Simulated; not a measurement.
Here is the system:

```yaml
crystal:
  lattice:
    - [1.58590, 0.91562, 6.23828]
    - [-1.58590, 0.91562, 6.23828]
    - [0.00000, -1.83123, 6.23828]
  atoms:
    - { symbol: S, position: [0.33328, 0.33328, 0.33328] }
    - { symbol: W, position: [0.75008, 0.75008, 0.75008] }
    - { symbol: S, position: [0.50017, 0.50017, 0.50017] }
```

No spin polarisation.

Level of theory: r2SCAN+rVV10, PAW, 500 eV (no SOC). k-mesh 12×12×12 (Γ-centred); smearing 0.05 eV (Fermi–Dirac).

Question: What gap character (in this cell's own zone, which can be folded) does the calculation give?

Answer: Indirect, T → Γ–S₀ (50 % along).

Question: Estimate the band gap.

Answer: 1.16 eV.

Spin-orbit coupling, missing from the scalar runs, can matter with W. Stability against distortions was not tested. The cell was made from WS2 in the 2H-MoS2 type structure (space group P6_3/mmc, No. 194; layered, stacked along the Cartesian z axis) by this change: the layers are restacked (one layer a cell, next layer shifted by a/√3 one way, start R3m; a/√3 is a third of the long diagonal of a hexagonal layer's cell, and shifts in brackets are in units of the in-plane vectors) and relaxed.
